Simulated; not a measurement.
A run: Nb2O5; PBE (PAW, no SOC), earlier PAW set.

Input:

Input:
```yaml
crystal:
  lattice:
    - [6.4866088177, -1.922221008, 0]
    - [6.4866088177, 1.922221008, 0]
    - [-0.0452303906, 0, 4.0286807174]
  atoms:
    - { symbol: Nb, position: [0.8538513472, 0.8538513472, 0.932232395] }
    - { symbol: Nb, position: [0.1461486528, 0.1461486528, 0.067767605] }
    - { symbol: O, position: [0.8523295803, 0.8523295803, 0.4910298553] }
    - { symbol: O, position: [0.1476704197, 0.1476704197, 0.5089701447] }
    - { symbol: O, position: [0, 0, 0] }
    - { symbol: O, position: [0.6846439379, 0.6846439379, 0.0038735092] }
    - { symbol: O, position: [0.3153560621, 0.3153560621, 0.9961264908] }
basis: { ecutwfc: 420, ecutrho_ratio: 4, xc_grid: 2, fft_grid_basis: typed }
kpoints: { mp_grid: { grid: [9, 9, 8] } }
hamiltonian:
  xc: pbe
  dispersion: none
  pseudopotentials: { paw: { folder: ./paw }, kind: paw }
scf: { occupations: { method: fermi_dirac, width: 0.05 }, convergence: { dr2_threshold: 0.0000000007 } }
output: { forces: true, stress: true }
checkpoint: { write: state.ck, write_every: 1000 }
```

Output (explanatory and most iteration lines left out):

```
Pseudopotential: Nb, paw, valence charge 13
Pseudopotential: O, paw, valence charge 6
Crystal: 7 atoms, lattice volume = 100.465 Å³
Basis set: ecut = 420 eV, 1981 PW (Γ), exchange–correlation on 96×96×54 points (8 copies of the dense FFT grid, shifted against one another)
Bands: 35, of which v1, the nominal top of the filled ones, is band 28 counted from 1 (27 counted from 0)
Symmetry: 4 space group operations
Space group: C2/m (ITA 12), of the structure as read, at distance tolerance 4.6e-5 Å
k-points: 185 of 648
Functional: x = pbe(κ = 0.804, μ = 0.2195149727645171), c = pbe(β = 0.06672455060314922)
SCF iter   1: F=—  HF=-11949.896228 eV  |F-HF|=—  |Δ(HF+E_count)|=         —  Δρ=9.60e-2  dr2=9.56e0  ethr=3.10e-3  ⟨swp⟩=5.9  Hψ=25910  notcnv=0
SCF iter   2: F=—  HF=-11948.270087 eV  |F-HF|=—  |Δ(HF+E_count)|=    1.63e0  Δρ=5.12e-2  dr2=1.34e0  ethr=3.10e-3  ⟨swp⟩=3.0  Hψ=13656  notcnv=0  defer=229
SCF 1 converged in 13 iterations: F = -11948.119638 eV  dr2 = 2.78e-10
SCF converged after 13 iterations
Free energy (F): -11948.119638 eV
Internal energy: -11948.119638 eV  (E = F + TS)
E sigma→0 (E₀):  -11948.119638 eV
Fermi energy:    7.222842 eV
--- Forces (eV/Å), atoms counted from 1 ---
  atom   1  Nb    -0.00003882    -0.00000000     0.00103897
  atom   2  Nb     0.00003882     0.00000000    -0.00103897
  atom   3  O     -0.00008387     0.00000000    -0.00087848
  atom   4  O      0.00008387    -0.00000000     0.00087848
  atom   5  O      0.00000000     0.00000000    -0.00000000
  atom   6  O      0.00035473    -0.00000000    -0.00016985
  atom   7  O     -0.00035473     0.00000000     0.00016985
--- Stress (GPa, compression-positive) ---
       -0.001298       0.000000      -0.000083
        0.000000       0.002187       0.000000
       -0.000083       0.000000      -0.000018
  P = ⅓ Tr σ = 0.0003 GPa (0.003 kbar)
```

Stability against distortions was not tested. The cell is Nb₂O₅ (space group C2/m, No. 12; a cell from a computed database, its experimental status unchecked).
